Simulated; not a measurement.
## Effect of S → Os on CdS

Consider CdS in the wurtzite structure (space group P6_3mc, No. 186; a = 4.1643 Å, c = 6.7688 Å).

The change: full substitution S → Os; the structure is relaxed again.

The values are results of r2SCAN (plane waves to 500 eV, PAW, no spin-orbit coupling), earlier PAW set, not measurements. Γ-centred 12×12×9 mesh, Fermi–Dirac width 0.05 eV, for the changed cell.

The volume per atom shrinks by 1.735 Å³ to 23.68 Å³ and the shortest interatomic distance grows by 0.084 Å, from 2.545 Å to 2.629 Å. The band gap goes from 1.63 eV to zero.

With Os present, leaving out spin-orbit coupling can change the band edges. Stability against distortions was not tested. As relaxed here, CdOs is a hypothetical phase, not in the database extracts checked. All final runs are without spin polarisation. CdOs (to P6_3/mmc) changed shape or symmetry markedly on relaxing and may have left the parent's structure type. CdOs has a high density of states at the Fermi level and may be magnetic at this level.

The program is a first-principles code.
